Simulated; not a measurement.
```
CELL_PARAMETERS angstrom
     -0.00002     4.20900     4.20900
      4.29189    -0.07770     4.28668
      4.29189     4.28668    -0.07770
ATOMIC_POSITIONS crystal
  Mg 0.00450 0.00000 0.00000
  Mg 0.00671 0.98853 0.49806
  Mg 0.00671 0.49806 0.98853
  Ti 0.95586 0.50000 0.50000
  Mg 0.49550 0.00000 0.00000
  Mg 0.49329 0.01147 0.50195
  Mg 0.49329 0.50195 0.01147
  Ti 0.54414 0.50000 0.50000
  O  0.24820 0.25006 0.25006
  O  0.25000 0.24404 0.75596
  O  0.25000 0.75596 0.24404
  O  0.25180 0.74994 0.74994
  O  0.75168 0.25006 0.25006
  O  0.75000 0.22539 0.77461
  O  0.75000 0.77461 0.22539
  O  0.74832 0.74994 0.74994
```

The mixing enthalpy is taken against the end members in the rock salt type (which need not be the stable form of TiO), relaxed in the same cell and mesh, with TiO held in the symmetric form, which may not be a minimum.

Calculation: PBE (plane waves to 420 eV, PAW). Scalar-relativistic, without spin–orbit coupling; the runs are not spin-polarised. Its k-point mesh 5×5×5, Fermi–Dirac width 0.05 eV.

Problem. Give the composition and order of this alloy cell, and its volume, bond lengths and mixing enthalpy.

Solution. A 16-atom cell of (Mg,Ti)O started in the rock salt structure, site fractions Mg 0.750, Ti 0.250, short-range order -0.11 in the first shell of the mixed sites (0 is random, a negative value favours unlike neighbours), space group Immm at the end. The arrangement is ordered, with the Ti atoms in rows along the first cell vector. Evenly spaced at the start (Cmmm), they have drawn together in pairs, which lowers the symmetry.
- volume per atom = 9.86 Å³
- Mg–O bonds = 2.131 Å on average, from 2.057 to 2.207 (36)
- O–Ti bonds = 2.203 Å on average, from 2.091 to 2.358 (12)
- mixing enthalpy per site of the mixed sublattice = 215 meV
- departure of the mean lattice parameter from Vegard's line = +0.6 %
